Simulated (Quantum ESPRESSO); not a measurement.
Input and output of a relaxation of the atoms for PtAs2 (P1, 12 atoms in the cell) (Quantum ESPRESSO).

Method: LDA (PZ), GBRV 1.5 ultrasoft (LDA) pseudopotentials (plane waves; Quantum ESPRESSO 7.5).

This input was run:

```fortran
&control
   calculation = 'relax',
   prefix = 'scf',
   outdir = './out',
   pseudo_dir = './',
   forc_conv_thr = 1.2e-03,
/
&system
   ibrav = 0,
   nat = 12,
   ntyp = 2,
   ecutwfc = 40,
   ecutrho = 320,
   occupations = 'smearing',
   smearing = 'gauss',
   degauss = 0.00147,
/
&electrons
   conv_thr = 1.0d-10,
/
&ions
/
ATOMIC_SPECIES
As    74.9216  as_lda_v1.uspp.F.UPF
Pt   195.0840  pt_lda_v1.4.uspp.F.UPF
ATOMIC_POSITIONS angstrom
As    3.5855279417    5.2014461994    0.7558495212
As    0.6492604845    3.6574399647    5.1353381805
As    3.6546291096    3.6441089845    3.6383755458
As    2.2518712839    2.1422714568    2.1590013370
As    5.1243358586    0.6617387994    3.6612446158
As    5.1669926429    2.2748814847    0.6599746644
As    0.7527740458    5.2381578488    2.1861572551
As    2.2752637140    0.6521419050    5.2637789694
Pt   -0.0426509038    2.9713737437    3.0720705695
Pt    2.9621473176    0.0189938535    2.9414598945
Pt    0.0121901729   -0.0478727434    0.0043809352
Pt    3.0099142130    2.9875685029   -0.0753756081
K_POINTS automatic
3 3 3  0 0 0
CELL_PARAMETERS angstrom
   5.8804500000     0.0000000000     0.0000000000
   0.0000000000     5.8804500000     0.0000000000
   0.0000000000     0.0000000000     5.8804500000
```

Output, abridged:

```
     Self-consistent Calculation

     iteration #  1     ecut=    40.00 Ry     beta= 0.70

     negative rho (up, down):  6.481E-01 0.000E+00

     total energy              =   -1156.90119640 Ry
     estimated scf accuracy    <       8.40499871 Ry

     iteration #  2     ecut=    40.00 Ry     beta= 0.70

     negative rho (up, down):  6.793E-01 0.000E+00

     total energy              =   -1159.74268618 Ry
     estimated scf accuracy    <      17.94344132 Ry

     iteration #  3     ecut=    40.00 Ry     beta= 0.70

     negative rho (up, down):  6.772E-01 0.000E+00

     total energy              =   -1161.94939502 Ry
     estimated scf accuracy    <       0.45419920 Ry

   [... 12 blocks of this kind left out ...]

     iteration # 16     ecut=    40.00 Ry     beta= 0.70

     negative rho (up, down):  6.786E-01 0.000E+00

     total energy              =   -1162.04596371 Ry
     estimated scf accuracy    <          1.5E-10 Ry

     iteration # 17     ecut=    40.00 Ry     beta= 0.70

     negative rho (up, down):  6.786E-01 0.000E+00
     End of self-consistent calculation

     the Fermi energy is    13.3259 ev

!    total energy              =   -1162.04596371 Ry
     estimated scf accuracy    <          4.7E-11 Ry
     smearing contrib. (-TS)   =      -0.00000000 Ry
     internal energy E=F+TS    =   -1162.04596371 Ry

     convergence has been achieved in  17 iterations

     negative rho (up, down):  6.786E-01 0.000E+00

     Forces acting on atoms (cartesian axes, Ry/au):

     atom    1 type  1   force =     0.05346144   -0.02054565   -0.03284882
     atom    2 type  1   force =     0.04930977   -0.01506216    0.06697355
     atom    3 type  1   force =    -0.03967138   -0.01281725   -0.03601940
     atom    4 type  1   force =    -0.01487622    0.08680563    0.03590977
     atom    5 type  1   force =     0.06259161    0.01622833   -0.00823278
   [... lines left out ...]
     Total force =     0.282350     Total SCF correction =     0.000037
     the Fermi energy is    13.4045 ev
!    total energy              =   -1162.12311996 Ry
     Total force =     0.002708     Total SCF correction =     0.000005
     bfgs converged in  10 scf cycles and   9 bfgs steps
     Final energy             =   -1162.1231199570 Ry
   [... lines left out ...]
As               2.2545360354        0.6867800860        5.1921604869
Pt              -0.0019536224        2.9407785422        2.9398049058
Pt               2.9402399446       -0.0021431118        2.9401213834
Pt               0.0014008645        0.0005798442        0.0000371396
Pt               2.9400030544        2.9395733089       -0.0000262932
End final coordinates

   JOB DONE.
```

The run converged.  The full log also holds: “c_bands:  1 eigenvalues not converged”.

Summary of the result:
| Property | Result |
|---|---|
| Free energy E − TS | -15811.4905 eV |
| Top of the valence band (on the code's own zero) | 13.03 eV |
| Gap on the k-point mesh | 0.78 eV |
| Largest force (vector length) | 0.028 eV/Å |
| Relaxation steps | 9 |

The starting cell has typed, rounded lattice constants, without a prior relaxation at this level. Its lattice was rescaled by a random factor within 2.5 % of one. For this run, on top of that: atoms moved at random. Spin-orbit coupling is off.

Cost on one core of a shared machine: roughly 10 min.
